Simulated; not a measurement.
Start from La₂O₃ (space group P-3m1, No. 164; a = 3.935 Å, c = 6.126 Å).

Structures relaxed with the program, r2SCAN, PAW, cutoff 500 eV, no spin-orbit coupling.

Base:

Simulated powder pattern, Co Kα, λ = 1.79026 Å (kinematic, ideal powder, no thermal factors, no anomalous dispersion; the 14 strongest lines at most, above 2 %, up to 2θ = 90°):

| 2θ (°) | I/Imax (%) | hkl |
|---|---|---|
| 30.45 | 29 | (100) |
| 33.98 | 28 | (002) |
| 34.98 | 100 | (011) |
| 46.27 | 27 | (012) |
| 54.12 | 33 | (110) |
| 61.46 | 27 | (103) |
| 63.38 | 3.8 | (200) |
| 65.46 | 26 | (112) |
| 66.08 | 17 | (201) |
| 71.53 | 3.3 | (004) |
| 73.90 | 6.5 | (202) |
| 79.70 | 3.0 | (014) |
| 86.34 | 11 | (023) |
| 88.04 | 3.3 | (210) |

Now apply this change: a fraction x = 0.75 of the La sites is given to Ba, ordered in a cell of 10 atoms (starting symmetry Cm) and fully relaxed.

Starting cell:

```yaml
crystal:
  lattice:
    - [-4.15873, 0.00000, 0.00000]
    - [0.00000, -7.20314, 0.00000]
    - [2.07937, 3.60157, 6.47414]
  atoms:
    - { symbol: Ba, position: [0.12307, 0.78973, 0.24614] }
    - { symbol: Ba, position: [0.62307, 0.28973, 0.24614] }
    - { symbol: La, position: [0.87693, 0.21027, 0.75386] }
    - { symbol: Ba, position: [0.37693, 0.71027, 0.75386] }
    - { symbol: O, position: [0.00000, 0.00000, 0.00000] }
    - { symbol: O, position: [0.50000, 0.50000, 0.00000] }
    - { symbol: O, position: [0.32306, 0.98972, 0.64612] }
    - { symbol: O, position: [0.82306, 0.48972, 0.64612] }
    - { symbol: O, position: [0.67694, 0.01028, 0.35388] }
    - { symbol: O, position: [0.17694, 0.51028, 0.35388] }
```

After the change:

Simulated powder pattern, Co Kα, λ = 1.79026 Å (kinematic, ideal powder, no thermal factors, no anomalous dispersion; the 14 strongest lines at most, above 2 %, up to 2θ = 90°):

| 2θ (°) | I/Imax (%) | hkl |
|---|---|---|
| 28.99 | 39 | (1 1 -1) |
| 29.48 | 37 | (2 0 -2) |
| 32.12 | 26 | (002) |
| 32.53 | 82 | (111) |
| 32.70 | 47 | (400) |
| 34.20 | 100 | (3 1 -1) |
| 35.42 | 31 | (4 0 -2) |
| 41.92 | 33 | (202) |
| 45.56 | 25 | (5 1 -1) |
| 48.75 | 19 | (510) |
| 51.07 | 30 | (020) |
| 51.99 | 42 | (3 1 -3) |
| 57.17 | 20 | (511) |
| 59.65 | 17 | (113) |

The indices refer to each structure's own conventional cell; one index is shown for lines that coincide. The space group is now Cm (No. 8).

These are small ordered cells, not random alloys; other orderings at the same x differ. No phonon test of stability was made. All final runs are without spin polarisation. An odd electron count without spin: Ba3LaO6. Ba3LaO6 has a high density of states at the Fermi level and may be magnetic at this level.
